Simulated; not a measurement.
Diamond-structure Si (symmetry lowered to Imma by the stress), PBE with spin-orbit coupling, rigid bands: Condition of this run: biaxial stress in (110) of -3.6 GPa (compression positive) (the target of the relaxation). band gap 0.41 eV, N_c = 2.07e19 cm⁻³ and N_v = 7.72e18 cm⁻³ at 300 K, conductivity masses along z (a = (-0.03, 2.72, 2.78) Å; b = (2.72, -0.03, 2.78) Å; c = (2.69, 2.69, 0.00) Å) of 0.220 mₑ (electrons) and 0.325 mₑ (holes). Take k_BT = 0.02585 eV.

Q: What built-in voltage has an abrupt junction with N_A = 1e17 and N_D = 1e17 cm⁻³, all dopants ionised?

A: V_bi = E_g/e − (k_BT/e) ln(N_c N_v/(N_A N_D)) = 0.41 − 0.02585 × 9.68 = 0.16 V. It follows the computed gap one for one.

Q: What thermal injection velocity √(2k_BT/πm) limits a ballistic channel along the direction named?

A: 1.15e7 cm/s for electrons and 9.44e6 cm/s for holes, a ratio of √(m_h/m_e) = 1.22, for dilute carriers.

Q: Find the intrinsic carrier density and the intrinsic Fermi level.

A: n_i = √(N_c N_v) exp(−E_g/2k_BT) = 1.26e19 × exp(−7.93) = 4.5e15 cm⁻³. The level lies (k_BT/2) ln(N_v/N_c) = -13 meV from mid-gap (positive towards the conduction band). Each 0.1 eV added to the gap lowers n_i by a factor of 6.9.

Rigid, parabolic bands with the computed gap; masses take one relaxation time for all states. Geometry: cell and atoms relaxed with PBEsol.
